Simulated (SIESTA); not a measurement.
# A self-consistent single point of BP (F-43m, 2 atoms in the cell) with SIESTA

Method: GGA PBE, numerical atomic orbitals DZP, PseudoDojo PBE standard norm-conserving potentials (rewritten from UPF to PSML) (SIESTA).

Input:

```
# files in the folder: B.psml P.psml (PseudoDojo PBE standard)
SystemName  BP
SystemLabel BP

NumberOfAtoms                2
NumberOfSpecies              2
%block ChemicalSpeciesLabel
  1 5 B
  2 15 P
%endblock ChemicalSpeciesLabel
LatticeConstant              1.0 Ang
%block LatticeVectors
     0.000000000    2.281350000    2.281350000
     2.281350000    0.000000000    2.281350000
     2.281350000    2.281350000    0.000000000
%endblock LatticeVectors
AtomicCoordinatesFormat      Bohr
%block AtomicCoordinatesAndAtomicSpecies
     0.000000000    0.000000000    0.000000000  1
     2.155563347    2.155563347    2.155563347  2
%endblock AtomicCoordinatesAndAtomicSpecies

XC.functional                GGA
XC.authors                   PBE
PAO.BasisSize                DZP
PAO.EnergyShift              0.01 Ry
MeshCutoff                   350 Ry
%block kgrid.MonkhorstPack
    6   0   0  0.0
    0   6   0  0.0
    0   0   6  0.0
%endblock kgrid.MonkhorstPack
OccupationFunction           FD
ElectronicTemperature        0.05 eV

MaxSCFIterations             150
SCF.Mixer.Method             Broyden
SCF.Mixer.Weight             0.2
SCF.Mixer.History            8
SCF.DM.Tolerance             1.0E-05
Diag.ParallelOverK           true
WriteForces                  true
```

Log, with long lists cut:

```
reinit: Reading from file input.fdf

reinit: System Name: BP
reinit: System Label: BP

coor:   Atomic-coordinates input format  =     Cartesian coordinates
coor:                                            (in Bohr units)

siesta: Atomic coordinates (Bohr) and species
siesta:      0.00000   0.00000   0.00000  1        1
siesta:      2.15556   2.15556   2.15556  2        2

siesta: System type = bulk

initatomlists: Number of atoms, orbitals, and projectors:      2    26    26

siesta: ******************** Simulation parameters ****************************
redata: Spin configuration                          = none
redata: Time-Reversal Symmetry                      = T
redata: Number of Atomic Species                    =        2
redata: Mesh Cutoff                                 =   350.0000 Ry
redata: Net charge of the system                    =     0.0000 |e|
redata: Min. number of SCF Iter                     =        0
redata: Max. number of SCF Iter                     =      150
redata: SCF convergence failure will abort job
redata: SCF mix quantity                            = Hamiltonian
redata: Mix DM or H after convergence               =   F
redata: Recompute H after scf cycle                 =   F
redata: Mix DM in first SCF step                    =   T
redata: No kicks to SCF
redata: DM Mixing Weight for Kicks                  =     0.5000
redata: Require Harris convergence for SCF          =   F
redata: Harris energy tolerance for SCF             =     0.000100 eV
redata: Require DM convergence for SCF              =   T
redata: DM tolerance for SCF                        =     0.000010
redata: Require EDM convergence for SCF             =   F
redata: EDM tolerance for SCF                       =     0.001000 eV
redata: Require H convergence for SCF               =   T
redata: Hamiltonian tolerance for SCF               =     0.001000 eV
redata: Require (free) Energy convergence for SCF   =   F
redata: (free) Energy tolerance for SCF             =     0.000100 eV
redata: Using DFT-D3 dispersion                     =   F
redata: Using Saved Data (generic)                  =   F
redata: Method of Calculation                       = Diagonalization
redata: Electronic Temperature                      =   580.2259 K
redata: Number of TDED substeps                     =        3
redata: Dynamics option                             = Single-point calculation
redata: Save all siesta data in one NC              =   F
redata: ***********************************************************************

%block SCF.Mixers
  Broyden
%endblock SCF.Mixers

%block SCF.Mixer.Broyden
  # Mixing method
  method broyden

  # Mixing options
  weight 0.2000
  weight.linear 0.2000
  weight.prime 0.2000
  history 8
%endblock SCF.Mixer.Broyden

DM_history_depth set to one: no extrapolation allowed by default for geometry relaxation
Size of DM history Fstack: 1
Total number of electrons:     8.000000
Total ionic charge:     8.000000

* ProcessorY, Blocksize:    1  27

* Orbital distribution balance (max,min):    26    26

k-point displ. along   1 input, could be:     0.00    0.50
k-point displ. along   2 input, could be:     0.00    0.50
k-point displ. along   3 input, could be:     0.00    0.50
 Kpoints in:          144 . Kpoints trimmed:          132

siesta: k-grid: Number of k-points = 132
siesta: k-points from Monkhorst-Pack grid
siesta: k-cutoff (effective) =     9.679 Ang
siesta: k-point supercell and displacements
siesta: k-grid:     6     0     0      0.000
siesta: k-grid:     0     6     0      0.000
siesta: k-grid:     0     0     6      0.000

diag: Algorithm                                     = D&C
diag: Parallel over k                               =   F
diag: Use parallel 2D distribution                  =   F
diag: Parallel block-size                           = 27
diag: Parallel distribution                         =     1 x     1
diag: Used triangular part                          = Lower
diag: Absolute tolerance                            =  0.100E-15
diag: Orthogonalization factor                      =  0.100E-05
diag: Memory factor                                 =  1.0000

superc: Internal auxiliary supercell:     5 x     5 x     5  =     125
superc: Number of atoms, orbitals, and projectors:    250   3250   3250

                        Single-point calculation

superc: Internal auxiliary supercell:     5 x     5 x     5  =     125
superc: Number of atoms, orbitals, and projectors:    250   3250   3250

outcell: Unit cell vectors (Ang):
        0.000000    2.281350    2.281350
        2.281350    0.000000    2.281350
        2.281350    2.281350    0.000000

outcell: Cell vector modules (Ang)   :    3.226316    3.226316    3.226316
outcell: Cell angles (23,13,12) (deg):     60.0000     60.0000     60.0000
outcell: Cell volume (Ang**3)        :     23.7468
new_DM -- step:     1
Initializing Density Matrix...

Attempting to read DM from file... Failed...
DM filled with atomic data:

InitMesh: MESH = 30 x 30 x 30 = 27000
InitMesh: Mesh cutoff (required, used) =   350.000   358.445 Ry

stepf: Fermi-Dirac step function

        iscf     Eharris(eV)        E_KS(eV)     FreeEng(eV)     dDmax    Ef(eV) dHmax(eV)
   scf:    1     -265.201066     -268.555972     -268.555972  1.831414 -4.482593  2.309220
   scf:    2     -269.147271     -268.877079     -268.877079  0.028149 -4.340084  1.371937
   scf:    3     -269.078382     -269.019397     -269.019397  0.046921 -4.129674  0.240895
   scf:    4     -269.023063     -269.021396     -269.021396  0.021102 -4.027628  0.047853
   scf:    5     -269.021825     -269.021682     -269.021682  0.002010 -4.033215  0.003478
   scf:    6     -269.021684     -269.021683     -269.021683  0.000123 -4.033617  0.002370
   [... 4 lines left out ...]
   scf:   11     -269.021684     -269.021684     -269.021684  0.000025 -4.034222  0.000365
   scf:   12     -269.021684     -269.021684     -269.021684  0.000019 -4.034333  0.000277
   scf:   13     -269.021684     -269.021684     -269.021684  0.000015 -4.034343  0.000235
   scf:   14     -269.021684     -269.021684     -269.021684  0.000010 -4.034348  0.000191
   scf:   15     -269.021684     -269.021684     -269.021684  0.000008 -4.034353  0.000155

SCF Convergence by DM+H criterion
max |DM_out - DM_in|         :     0.0000076596
max |H_out - H_in|      (eV) :     0.0001549979
SCF cycle converged after 15 iterations

Using DM_out to compute the final energy and forces

siesta: E_KS(eV) =             -269.0217

siesta: E_KS - E_eggbox =      -269.0217

siesta: Atomic forces (eV/Ang):
     1   -0.000076   -0.000076   -0.000076
     2    0.000076    0.000076    0.000076
   Tot   -0.000000   -0.000000   -0.000000
   Max    0.000076
   Res    0.000076    sqrt( Sum f_i^2 / 3N )
   Max    0.000076    constrained

Stress tensor Voigt[x,y,z,yz,xz,xy] (kbar):       -9.89       -9.89       -9.89        0.01        0.01        0.01
(Free)E + p*V (eV/cell)     -268.8751
Target enthalpy (eV/cell)     -269.0217

siesta: Program's energy decomposition (eV):
siesta: Ebs     =       -89.294880
siesta: Eions   =       517.885523
siesta: Ena     =       185.286580
siesta: Ekin    =       124.207656
siesta: Enl     =        29.440369
siesta: Eso     =         0.000000
siesta: Edftu   =         0.000000
siesta: DEna    =        -0.548067
siesta: DUscf   =         0.550197
siesta: DUext   =         0.000000
siesta: Ex      =       -79.985520
siesta: Ec      =       -10.087377
siesta: Exc     =       -90.072897
siesta: Eharris =      -269.021684
siesta: Etot    =      -269.021684
siesta: FreeEng =      -269.021684

siesta: Stress tensor (static) (eV/Ang**3):
siesta:    -0.006171    0.000005    0.000005
siesta:     0.000005   -0.006171    0.000005
siesta:     0.000005    0.000005   -0.006171

siesta: Cell volume =         23.746836 Ang**3

siesta: Pressure (static):
siesta:                Solid            Molecule  Units
siesta:           0.00006721          0.00006717  Ry/Bohr**3
siesta:           0.00617118          0.00616752  eV/Ang**3
siesta:           9.88732753          9.88146381  kBar
```

The run converged in 15 iterations.

The starting cell has typed, rounded lattice constants, without a prior relaxation at this level. Its lattice was rescaled by up to half a per cent. Values carry the incompleteness of an atom-centred basis.
